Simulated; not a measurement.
The parent structure is Be in the hcp (Mg type) structure (space group P6_3/mmc, No. 194; a = 2.2627 Å, c = 3.5664 Å; relaxed with 0.1 eV smearing). Axes: x lies along a and z along c of the hexagonal cell.

(Cell as relaxed with PBE.)

Levels (PAW): PBE (420 eV, no spin-orbit coupling); r2SCAN (500 eV, spin-orbit coupling left out).

Each level relaxes its own structure.

| base | PBE | r2SCAN |
|---|---|---|
| volume per atom | 7.91 Å³ | 7.91 Å³ |
| lattice parameter a | 2.263 Å | 2.262 Å |
| band gap | zero | zero |

It is then changed as follows: biaxial strain −1.74 %, plane normal [001], relaxed out of plane (Cartesian); in-plane vectors clamped, the third vector and the atoms free.

| quantity | PBE | r2SCAN |
|---|---|---|
| out-of-plane strain | +0.08 % | -0.01 % |
| mean in-plane stress (compression positive) | +6.5 GPa | +6.7 GPa |
| shortest interatomic distance | 2.198 Å | 2.198 Å |

Both out-of-plane strains are close to zero, and their signs and difference are not resolved: with PBE, c of the unstrained cell itself moves from 3.561 to 3.566 Å between 0.05 eV smearing on a 23×23×13 mesh and the 0.1 eV and 29×29×16 mesh used here. PBE's in-plane stress lies 0.27 GPa below r2SCAN's; the two agree on the shortest interatomic distance. Neither level is exact; r2SCAN is the comparison here, not a measurement.

No phonon test of stability was made.
